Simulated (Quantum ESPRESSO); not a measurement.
Worked example: self-consistent single point of MgAu3 (Pm-3m, 4 atoms in the cell) in Quantum ESPRESSO

Computed with PBEsol, GBRV 1.5 ultrasoft (PBESOL) pseudopotentials (plane waves; Quantum ESPRESSO).

Input as run:

```fortran
&CONTROL
    calculation = 'scf'
    outdir = './work'
    pseudo_dir = './'
    verbosity = 'high'
    tprnfor = .true.
    tstress = .true.
/
&SYSTEM
    ibrav = 0
    nat = 4
    ntyp = 2
    ecutwfc = 40
    ecutrho = 320
    occupations = 'smearing'
    smearing = 'fd'
    degauss = 0.0073499
/
&ELECTRONS
    conv_thr = 1.0d-10
/
ATOMIC_SPECIES
Mg    24.3050  mg_pbesol_v1.4.uspp.F.UPF
Au   196.9666  au_pbesol_v1.uspp.F.UPF
ATOMIC_POSITIONS {alat}
Mg    0.0000000000    0.0000000000    0.0000000000
Au    0.5000000000    0.5000000000    0.0000000000
Au    0.0000000000    0.5000000000    0.5000000000
Au    0.5000000000    0.0000000000    0.5000000000
K_POINTS {automatic}
6 6 6  0 0 0
CELL_PARAMETERS {bohr}
   7.7602170226     0.0000000000     0.0000000000
   0.0000000000     7.7602170226     0.0000000000
   0.0000000000     0.0000000000     7.7602170226
```

The program printed (abridged):

```
     Message from routine setup:
     using ibrav=0 with symmetry is DISCOURAGED, use correct ibrav instead
     G-vector sticks info
     --------------------
     sticks:   dense  smooth     PW     G-vecs:    dense   smooth      PW
     Sum        1541     769    241                45145    15967    2777

     bravais-lattice index     =            0
     lattice parameter (alat)  =       7.7602  a.u.
     unit-cell volume          =     467.3278 (a.u.)^3
     number of atoms/cell      =            4
     number of atomic types    =            2
     number of electrons       =        43.00
     number of Kohn-Sham states=           26
     kinetic-energy cutoff     =      40.0000  Ry
     charge density cutoff     =     320.0000  Ry
     scf convergence threshold =      1.0E-10
     mixing beta               =       0.7000
     number of iterations used =            8  plain     mixing
     Exchange-correlation= SLA  PW   PSX  PSC
                           (   1   4  10   8   0   0   0)

     crystal axes: (cart. coord. in units of alat)
               a(1) = (   1.000000   0.000000   0.000000 )
               a(2) = (   0.000000   1.000000   0.000000 )
               a(3) = (   0.000000   0.000000   1.000000 )

     reciprocal axes: (cart. coord. in units 2 pi/alat)
               b(1) = (  1.000000  0.000000  0.000000 )
               b(2) = (  0.000000  1.000000  0.000000 )
               b(3) = (  0.000000  0.000000  1.000000 )

     ./mg_pbesol_v1.4.uspp.F.UPF
     Pseudo is Ultrasoft, Zval = 10.0
     Using radial grid of  821 points,  7 beta functions with:
     Q(r) pseudized with  8 coefficients,  rinner =    1.200   1.200   1.200
                                                       1.200   1.200

     ./au_pbesol_v1.uspp.F.UPF
     Pseudo is Ultrasoft + core correction, Zval = 11.0
     Using radial grid of  985 points,  7 beta functions with:
     Q(r) pseudized with  6 coefficients,  rinner =    1.900   1.900   1.900
                                                       1.900   1.900   1.900
                                                       1.900

     atomic species   valence    mass     pseudopotential
     Mg               10.00    24.30500     Mg( 1.00)
     Au               11.00   196.96660     Au( 1.00)

     48 Sym. Ops., with inversion, found

   Cartesian axes

     site n.     atom                  positions (alat units)
         1        Mg     tau(   1) = (   0.0000000   0.0000000   0.0000000  )
         2        Au     tau(   2) = (   0.5000000   0.5000000   0.0000000  )
         3        Au     tau(   3) = (   0.0000000   0.5000000   0.5000000  )
         4        Au     tau(   4) = (   0.5000000   0.0000000   0.5000000  )

   Crystallographic axes

     site n.     atom                  positions (cryst. coord.)
         1        Mg     tau(   1) = (  0.0000000  0.0000000  0.0000000  )
         2        Au     tau(   2) = (  0.5000000  0.5000000  0.0000000  )
         3        Au     tau(   3) = (  0.0000000  0.5000000  0.5000000  )
         4        Au     tau(   4) = (  0.5000000  0.0000000  0.5000000  )

     number of k points=    20  Fermi-Dirac smearing, width (Ry)=  0.0073
                       cart. coord. in units 2pi/alat
        k(    1) = (   0.0000000   0.0000000   0.0000000), wk =   0.0092593
        k(    2) = (   0.0000000   0.0000000   0.1666667), wk =   0.0555556
        k(    3) = (   0.0000000   0.0000000   0.3333333), wk =   0.0555556
   [... 17 lines left out ...]

     Dense  grid:    45145 G-vectors     FFT dimensions: (  45,  45,  45)

     Smooth grid:    15967 G-vectors     FFT dimensions: (  32,  32,  32)

     Initial potential from superposition of free atoms

     starting charge      42.6994, renormalised to      43.0000

     Self-consistent Calculation

     iteration #  1     ecut=    40.00 Ry     beta= 0.70
     Davidson diagonalization with overlap

---- Real-time Memory Report at c_bands before calling an iterative solver
           302 MiB given to the printing process from OS
            50 MiB allocation reported by mallinfo(arena+hblkhd)
------------------
     ethr =  1.00E-02,  avg # of iterations =  2.8

     total energy              =    -469.24612377 Ry
     estimated scf accuracy    <       0.51804555 Ry

     iteration #  2     ecut=    40.00 Ry     beta= 0.70
     Davidson diagonalization with overlap

---- Real-time Memory Report at c_bands before calling an iterative solver
           327 MiB given to the printing process from OS
            71 MiB allocation reported by mallinfo(arena+hblkhd)
------------------
     ethr =  1.20E-03,  avg # of iterations =  3.1

     total energy              =    -469.40233696 Ry
     estimated scf accuracy    <       0.43845499 Ry

     iteration #  3     ecut=    40.00 Ry     beta= 0.70
     Davidson diagonalization with overlap

---- Real-time Memory Report at c_bands before calling an iterative solver
           327 MiB given to the printing process from OS
            72 MiB allocation reported by mallinfo(arena+hblkhd)
------------------
     ethr =  1.02E-03,  avg # of iterations =  2.1

     total energy              =    -469.48216662 Ry
     estimated scf accuracy    <       0.00183591 Ry

   [... 5 blocks of this kind left out ...]

     iteration #  9     ecut=    40.00 Ry     beta= 0.70
     Davidson diagonalization with overlap

---- Real-time Memory Report at c_bands before calling an iterative solver
           330 MiB given to the printing process from OS
            75 MiB allocation reported by mallinfo(arena+hblkhd)
------------------
     ethr =  4.52E-11,  avg # of iterations =  2.5

     total energy              =    -469.48452935 Ry
     estimated scf accuracy    <          1.8E-09 Ry

     iteration # 10     ecut=    40.00 Ry     beta= 0.70
     Davidson diagonalization with overlap

---- Real-time Memory Report at c_bands before calling an iterative solver
           331 MiB given to the printing process from OS
            75 MiB allocation reported by mallinfo(arena+hblkhd)
------------------
     ethr =  4.22E-12,  avg # of iterations =  2.1

     End of self-consistent calculation

          k = 0.0000 0.0000 0.0000 (  2007 PWs)   bands (ev):

   -62.1351 -29.0980 -29.0980 -29.0980   3.8515   6.3779   7.0877   7.0877
     7.0877   7.1668   7.1668   9.4131   9.4131   9.4131  10.4023  10.4023
    11.0263  11.4311  11.4311  11.4311  13.9515  13.9515  13.9515  17.5297
    17.5297  20.1229

     occupation numbers
     1.0000   1.0000   1.0000   1.0000   1.0000   1.0000   1.0000   1.0000
     1.0000   1.0000   1.0000   1.0000   1.0000   1.0000   1.0000   1.0000
     1.0000   1.0000   1.0000   1.0000   0.0076   0.0076   0.0076   0.0000
     0.0000   0.0000

          k = 0.0000 0.0000 0.1667 (  1983 PWs)   bands (ev):

   -62.1351 -29.0983 -29.0980 -29.0980   4.1493   6.5451   7.1544   7.1687
     7.2272   7.2272   7.3869   9.3173   9.3323   9.3323  10.1905  10.4023
    10.8281  10.8281  10.8364  11.4316  12.3346  14.7536  14.7536  17.5622
    18.3864  21.0315

     occupation numbers
     1.0000   1.0000   1.0000   1.0000   1.0000   1.0000   1.0000   1.0000
     1.0000   1.0000   1.0000   1.0000   1.0000   1.0000   1.0000   1.0000
     1.0000   1.0000   1.0000   1.0000   1.0000   0.0000   0.0000   0.0000
     0.0000   0.0000

   [... 18 blocks of this kind left out ...]

     the Fermi energy is    13.4649 ev

!    total energy              =    -469.48452935 Ry
     estimated scf accuracy    <          1.2E-11 Ry
     smearing contrib. (-TS)   =      -0.00361458 Ry
     internal energy E=F+TS    =    -469.48091477 Ry

     The total energy is F=E-TS. E is the sum of the following terms:
     one-electron contribution =     -65.33906333 Ry
     hartree contribution      =      71.71070217 Ry
     xc contribution           =    -202.52983989 Ry
     ewald contribution        =    -273.32271373 Ry

     convergence has been achieved in  10 iterations

     Forces acting on atoms (cartesian axes, Ry/au):

     atom    1 type  1   force =     0.00000000    0.00000000    0.00000000
   [... zero for the other atoms too ...]

     Total force =     0.000000     Total SCF correction =     0.000000

          total   stress  (Ry/bohr**3)                   (kbar)     P=      -30.84
  -0.00020967   0.00000000   0.00000000          -30.84        0.00        0.00
   0.00000000  -0.00020967   0.00000000            0.00      -30.84        0.00
   0.00000000   0.00000000  -0.00020967            0.00        0.00      -30.84

   JOB DONE.
```

The run converged in 10 iterations.

The starting cell comes from a database of computed structures (which also holds hypothetical and non-ambient phases and stackings), without a prior relaxation at this level. With a pressure of about -3 GPa the cell is away from its equilibrium volume at this level.

Cost on one core of a shared machine: roughly 30 s.
